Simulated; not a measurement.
A 81-atom cell of Pb interstitial in orthorhombic CsPbBr3, charge +1, off equilibrium (a step of a relaxation). These are PBE, PAW (plane waves to 420 eV) values and carry that method's errors. 1×2×1 shifted k-points, spin-polarised from a moment of 1 μB. The relaxation began from the geometry relaxed at the charge before, with small random moves. Other starts of this defect can end lower.

```
81
Lattice="17.062 0.000 0.000 0.000 11.893 0.000 0.000 0.000 16.525" Properties=species:S:1:pos:R:3 pbc="T T T"
Cs     0.281     3.125     8.105
Cs     4.186     8.811     3.602
Cs     4.965     3.054     4.104
Cs     8.153     8.861     0.028
Pb    -0.107     0.053     3.912
Pb     0.003     5.936     4.174
Pb     4.284     0.031    -0.064
Pb     4.256     5.918    -0.055
Br     0.536     8.953     4.352
Br     1.770     6.223     1.711
Br     1.679    11.661     1.554
Br     2.608     0.331     5.714
Br     2.525     5.339     5.764
Br     4.172     2.972     0.428
Br     4.353     9.042     7.409
Br     6.195     6.143     2.299
Br     6.098    11.683     2.413
Br     6.910     0.633     6.620
Br     6.763     5.482     6.550
Br     8.736     2.982     3.609
Cs     0.468     3.043    16.535
Cs     3.774     8.852    12.395
Cs     4.749     3.005    12.634
Cs     8.220     8.873     8.373
Pb    -0.079     0.028    12.504
Pb    -0.025     5.880    12.433
Pb     4.629     0.228     8.363
Pb     4.222     5.971     8.226
Br     0.008     8.912    12.906
Br     1.729     6.608     9.833
Br     1.790    11.352     9.783
Br     2.566     0.325    13.958
Br     2.506     5.565    14.022
Br     4.012     3.073     8.985
Br     4.385     8.917    16.153
Br     6.002     6.494    10.610
Br     6.008    11.396    10.747
Br     6.819     0.434    14.822
Br     6.731     5.549    14.788
Br     8.383     2.982    11.812
Cs     9.180     3.076     8.133
Cs    12.277     8.841     4.131
Cs    12.848     3.082     3.979
Cs    16.659     8.828     0.101
Pb     8.633     0.013     4.099
Pb     8.564     5.957     4.162
Pb    12.788    -0.025    -0.033
Pb    12.815     5.981    -0.011
Br     8.477     8.939     4.636
Br    10.399     6.388     1.730
Br    10.326    11.430     1.660
Br    11.180     0.333     5.776
Br    11.063     5.616     5.867
Br    12.718     2.976     0.352
Br    12.581     8.894     7.949
Br    14.566     6.416     2.480
Br    14.441    11.419     2.565
Br    15.886    -0.268     6.854
Br    15.457     6.026     6.772
Br    16.598     3.000     3.814
Cs     8.976     3.049    16.399
Cs    12.152     8.863    12.367
Cs    13.185     2.973    12.584
Cs    15.896     8.749     9.371
Pb     8.547     0.045    12.419
Pb     8.483     5.955    12.353
Pb    12.773    -0.040     8.329
Pb    12.815     5.906     8.317
Br     8.549     8.943    12.840
Br    10.271     6.237     9.931
Br    10.300    11.667     9.841
Br    11.015     0.368    14.105
Br    10.953     5.594    14.132
Br    13.005     2.931     8.609
Br    12.978     8.932    15.950
Br    14.297     6.144    11.003
Br    14.321    11.555    10.982
Br    15.445     0.437    14.925
Br    15.414     5.528    14.880
Br    16.955     2.952    11.807
Pb     1.455    10.022     7.126
```

Question: Which atoms (counted from 1) feel the largest forces, and how much energy is released by the end of this relaxation?

Answer: 
```
atom     Fx     Fy     Fz  size (eV/Å)
----  -----  -----  -----  -----------
Pb27  -0.22   0.03  -0.08         0.24
Pb81   0.09   0.19  -0.10         0.24
Br12   0.04  -0.08   0.12         0.15
Br71  -0.10  -0.01   0.08         0.13
Pb67   0.12   0.01  -0.05         0.13
Pb25   0.07  -0.02  -0.07         0.10
```
Relaxation lowers the energy by 0.24 eV.
